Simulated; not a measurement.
Base system: Ba in the bcc (W type) structure (space group Im-3m, No. 229; relaxed with 0.1 eV smearing).

```xyz
1
Lattice="-2.5121 2.5121 2.5121 2.5121 -2.5121 2.5121 2.5121 2.5121 -2.5121" Properties=species:S:1:pos:R:3 pbc="T T T"
Ba     0.0000     0.0000     0.0000
```

Cartesian axes are those of the cell as printed.

All numbers come from PBE (plane waves to 420 eV, PAW, no spin-orbit coupling).

Strains are applied to the cell and any free atomic positions relax.

One change was made to it. Results:

The shortest interatomic distance rises by 0.044 Å to 4.395 Å; the energy increases by 1.9 meV/atom.

Which of these changes matches the shifts?
A. uniaxial strain ε_zz = +3.00 %
B. uniaxial strain ε_zz = +1.00 %
C. uniaxial strain ε_zz = +2.00 %
D. uniaxial strain ε_zz = −2.50 %

A, uniaxial strain ε_zz = +3.00 %. For comparison, the shortest interatomic distance in the other runs: uniaxial strain ε_zz = −2.50 % gives 4.315 Å; uniaxial strain ε_zz = +1.00 % gives 4.366 Å; uniaxial strain ε_zz = +2.00 % gives 4.380 Å.

Stability against distortions was not tested.

The program is a code for electronic structure.
